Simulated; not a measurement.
Abridged output:

```
Pseudopotential: Ti, paw, valence charge 12
Pseudopotential: Sc, paw, valence charge 11
Crystal: 8 atoms, lattice volume = 151.166 Å³
Basis set: ecut = 420 eV, 2949 PW (Γ), exchange–correlation on 90×90×64 points (8 copies of the dense FFT grid, shifted against one another)
Bands: 57, of which v1, the nominal top of the filled ones, is band 47 counted from 1 (46 counted from 0)
Symmetry: 24 space group operations
k-points: 72 of 810
Functional: x = pbe(κ = 0.804, μ = 0.2195149727645171), c = pbe(β = 0.06672455060314922)
SCF iter   1: F=—  HF=-19269.269821 eV  |F-HF|=—  |Δ(HF+E_count)|=         —  Δρ=4.86e-3  dr2=2.37e-2  ethr=1.77e-3  ⟨swp⟩=6.7  Hψ=16724  notcnv=0
SCF iter   2: F=—  HF=-19269.267973 eV  |F-HF|=—  |Δ(HF+E_count)|=   1.85e-3  Δρ=2.66e-3  dr2=8.83e-3  ethr=2.52e-5  ⟨swp⟩=2.1  Hψ=5307  notcnv=0
SCF 1 converged in 8 iterations: F = -19269.267778 eV  dr2 = 7.72e-10
SCF converged after 8 iterations
Free energy (F): -19269.267778 eV
Internal energy: -19269.202562 eV  (E = F + TS)
E sigma→0 (E₀):  -19269.235170 eV
Entropy (-TS):   -0.065216 eV (-8.152 meV/atom)
Fermi energy:    12.141461 eV
--- Forces (eV/Å), atoms counted from 1 ---
  atom   1  Ti     0.00000000     0.00015981     0.00000000
  atom   2  Ti    -0.00013840     0.00007991     0.00000000
  atom   3  Ti    -0.00013840    -0.00007991     0.00000000
  atom   4  Ti    -0.00000000    -0.00015981     0.00000000
  atom   5  Ti     0.00013840    -0.00007991     0.00000000
  atom   6  Ti     0.00013840     0.00007991     0.00000000
  atom   7  Sc    -0.00000000     0.00000000     0.00000000
  atom   8  Sc     0.00000000    -0.00000000     0.00000000
--- Stress (GPa, compression-positive) ---
       -0.003918       0.000000       0.000000
       -0.000000      -0.003918       0.000000
        0.000000       0.000000      -0.001932
  P = ⅓ Tr σ = -0.0033 GPa (-0.033 kbar)
```

Q: What was computed, and what are the main results?

A: ScTi3, 8 atoms in the cell, with PBE (plane waves to 420 eV, PAW, spin-orbit coupling left out). The last SCF converged to F = -19269.267778 eV, or -2408.6585 eV per atom, at a pressure of 0.00 GPa. The total energy compares only with runs of the same code, potentials and settings.

Stability against distortions was not tested. The final runs are not spin-polarised. The cell was made from Ti3Al by this change: Al → Sc; the result is a hypothetical phase, not in the database extracts checked.
